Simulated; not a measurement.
We consider rutile OsO2, described by LDA (plane waves, PAW).

Settings: plane-wave cutoff 520 eV, 12×12×18 k mesh (along the axes of the cell as run), Fermi–Dirac smearing 0.05 eV, no spin polarisation, scalar-relativistic PAW data made under PBE.

Shape and atoms are relaxed at each volume.

Pressure at four volumes; x = ln(V/10.299 Å³). One pressure is withheld.

```json
[
 {"V (Å³/atom)": "9.887", "x": "-0.0408", "P (GPa)": "?"},
 {"V (Å³/atom)": "10.093", "x": "-0.0202", "P (GPa)": "6.80"},
 {"V (Å³/atom)": "10.299", "x": "0.0000", "P (GPa)": "0.00"},
 {"V (Å³/atom)": "10.710", "x": "0.0391", "P (GPa)": "-11.55"}
]
```

Pass a parabola P(x) through the three rows shown, estimate the bulk modulus and its pressure derivative near zero pressure, and predict the withheld pressure.

Slopes between the rows: (0.00 − (6.80))/(0.0000 − (-0.0202)) = -336.63 and (-11.55 − (0.00))/(0.0391 − (0.0000)) = -295.40 GPa. Their difference over the span 0.0593 is c = 41.23/0.0593 = 695.3 GPa, so P(x) = 6.80 + (-336.63)(x − (-0.0202)) + 695.3 (x − (-0.0202))(x − (0.0000)). At the middle row B = −dP/dx = −[-336.63 + 695.3 × 0.0202] = 322.6 GPa, and B′ = dB/dP = 2c/B = 4.3. At x = -0.0408 the parabola gives 14.32 GPa; the run gives 14.40 GPa. The Birch–Murnaghan fit to the energies at all volumes has B0 = 322 GPa and B′ = 4.5.

Note: the run has no spin polarisation, so it can have missed a magnetic state; the bulk modulus comes from volumes at which shape and atoms were relaxed.

Spin–orbit coupling is not included; it can open a gap where bands touch, and shift volumes and moduli.
